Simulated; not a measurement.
**(AlSb)7/(InP)7 zinc blende (110) superlattice on InP**

A (110) superlattice of 7 layers of AlSb and 7 of InP (both in the zinc blende type), in-plane lattice that of InP; the cell holds Al7Sb7In7P7. Offsets are the edge of InP less that of AlSb.

These are PBE (plane waves to 420 eV, PAW) values and carry that method's errors. Spin–orbit coupling is left out; with elements this heavy it can move edges by tenths of an eV. Its k-point mesh 6×4×1, Fermi–Dirac width 0.01 eV.

```
Quantity                                                                                           Value
-----------------------------------------------------------------------  -------------------------------
period                                                                                           30.57 Å
in-plane lattice vector                                                                          4.215 Å
strain of bulk AlSb held on this lattice, in plane and along the normal  -4.25 and -4.33 %, then +3.09 %
PBE gap of the superlattice over the mesh and listed points off it                               0.21 eV
valence offset, InP less AlSb (PBE)                                                             -0.77 eV
conduction offset, InP less AlSb (PBE)                                                          -0.73 eV
alignment (PBE)                                                                    type III (broken gap)
```

```
CELL_PARAMETERS angstrom
      4.21475     0.00000     0.00000
      0.00000     5.95575     0.00000
      0.00000     0.00000    30.56537
ATOMIC_POSITIONS crystal
  Al 0.00000 0.97040 0.99666
  Sb 0.50000 0.23334 0.00158
  Al 0.50000 0.47286 0.07504
  Sb 0.00000 0.73680 0.07234
  Al 0.00000 0.97117 0.14733
  Sb 0.50000 0.23427 0.14857
  Al 0.50000 0.47291 0.22223
  Sb 0.00000 0.73612 0.22223
  Al 0.00000 0.97117 0.29714
  Sb 0.50000 0.23427 0.29589
  Al 0.50000 0.47286 0.36942
  Sb 0.00000 0.73680 0.37212
  Al 0.00000 0.97040 0.44781
  Sb 0.50000 0.23334 0.44288
  In 0.50000 0.52051 0.51635
  P  0.00000 0.76897 0.51484
  In 0.00000 0.02321 0.58374
  P  0.50000 0.27169 0.58505
  In 0.50000 0.52274 0.65362
  P  0.00000 0.77270 0.65295
  In 0.00000 0.02185 0.72223
  P  0.50000 0.27182 0.72223
  In 0.50000 0.52274 0.79085
  P  0.00000 0.77270 0.79152
  In 0.00000 0.02321 0.86072
  P  0.50000 0.27169 0.85941
  In 0.50000 0.52051 0.92811
  P  0.00000 0.76897 0.92963
```
